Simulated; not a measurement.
A self-consistent single point of LaCuO2 (R3m, 4 atoms in the cell) with the unnamed code.

Level of theory: LDA (PW92), default PAW files made with PBE (plane waves; the unnamed code).

The change in words: 1 x 1 x 1 supercell, one O atom moved by 0.02 angstrom along z; scf.occupations.method: fixed → fermi_dirac; scf.occupations.width: default → 0.05 eV. Reference geometry:
```
LaCuO2
1.0
    1.92851     1.11343     5.65017
   -1.92851     1.11343     5.65017
    0.00000    -2.22686     5.65017
La Cu O
1 1 2
Direct
  0.50000   0.50000   0.50000
  0.00000   0.00000   0.00000
  0.10640   0.10640   0.10640
  0.89360   0.89360   0.89360
```

Reference input (self-consistent single point, DFT, LDA (PW92), plane waves, default PAW files made with PBE): basis.ecutwfc = 420 eV; kpoints.mp_grid.grid = 8 8 8; hamiltonian.xc = lda; hamiltonian.pseudopotentials = {kind: paw} (the program's default PAW files); scf.occupations.method = fixed. This run's input differs from it in these lines:

Unnamed-code input:
```diff
@@ -9,3 +9,3 @@
     - { symbol: O, position: [0.106399, 0.106399, 0.106399] }
-    - { symbol: O, position: [0.893601, 0.893601, 0.893601] }
+    - { symbol: O, position: [0.894781, 0.894781, 0.894781] }
 basis:
@@ -18,3 +18,3 @@
 scf:
-  occupations: { method: fixed }
+  occupations: { method: fermi_dirac, width: 0.05 eV }
 output:
```

The program printed (abridged):

```
SCF iter   1: F=—  HF=-13746.545683 eV  |F-HF|=—  |Δ(HF+E_count)|=         —  Δρ=1.68e-2  dr2=1.78e-1  ethr=1.77e-3  ⟨swp⟩=4.9  Hψ=6419  notcnv=0
all-band conjugate gradients solve this SCF's bands
preconditioner: auto → Resta (q_TF=auto, 2.489 Å⁻¹)
SCF iter   2: F=—  HF=-13746.514956 eV  |F-HF|=—  |Δ(HF+E_count)|=   3.07e-2  Δρ=8.32e-3  dr2=3.28e-2  ethr=4.23e-4  ⟨swp⟩=2.8  Hψ=3328  notcnv=0  defer=56
   [... lines left out ...]
SCF iter   6: F=—  HF=-13746.506190 eV  |F-HF|=—  |Δ(HF+E_count)|=   4.12e-5  Δρ=4.64e-5  dr2=3.53e-6  ethr=2.00e-7  ⟨swp⟩=2.1  Hψ=2681  notcnv=0  defer=56
SCF iter   7: F=—  HF=-13746.506190 eV  |F-HF|=—  |Δ(HF+E_count)|=   3.16e-7  Δρ=2.60e-5  dr2=4.70e-7  ethr=8.40e-9  ⟨swp⟩=2.0  Hψ=2587  notcnv=0  defer=56
SCF iter   8: F=—  HF=-13746.506190 eV  |F-HF|=—  |Δ(HF+E_count)|=   4.61e-9  Δρ=1.81e-5  dr2=2.12e-7  ethr=2.38e-10  ⟨swp⟩=9.6  Hψ=8829  notcnv=0
SCF iter   9: F=-13746.506190 eV  HF=-13746.506190 eV  |F-HF|=2.16e-8  |Δ(HF+E_count)|=   1.80e-8  Δρ=7.25e-6  dr2=3.60e-8  ethr=2.38e-10  ⟨swp⟩=4.0  Hψ=5524  notcnv=0
SCF 1 converged in 9 iterations: F = -13746.506190 eV  dr2 = 3.60e-8
Free energy (F): -13746.506190 eV
Internal energy: -13746.506190 eV  (E = F + TS)
E sigma→0 (E₀):  -13746.506190 eV
Fermi energy:    8.873913 eV
--- Forces (eV/Å), atoms counted from 1 ---
  atom   1  La     0.00000000    -0.00000000     0.04292033
  atom   2  Cu     0.00000000    -0.00000001     0.25331615
  atom   3  O     -0.00000000     0.00000001    -0.15020528
  atom   4  O      0.00000000     0.00000001    -0.14609906
--- Stress (GPa, compression-positive) ---
       -5.369106       0.000000       0.000000
        0.000000      -5.369106       0.000000
        0.000000       0.000000      -7.181294
  P = ⅓ Tr σ = -5.9732 GPa (-59.732 kbar)
  The stress holds the Pulay correction. Without it, at fixed plane waves, as pw.x and ABINIT print it: P = -6.4403 GPa
```

The run converged in 9 iterations. Against the reference run the free energy is nearly the same (within 1 meV/atom), the pressure goes from -6.12 to -5.97 GPa, the largest force goes from 0.232 to 0.253 eV/Å and the gap on the mesh hardly changes (2.437 to 2.447 eV).

The starting cell comes from a database of computed structures (which also holds hypothetical and non-ambient phases and stackings), without a prior relaxation at this level. Its lattice was rescaled by up to half a per cent. For this run, on top of that: 1 x 1 x 1 supercell, one O atom moved by 0.02 angstrom along z. With a pressure of about -6 GPa the cell is away from its equilibrium volume at this level. The unnamed code's pressure includes its estimate of the finite-basis (Pulay) stress.
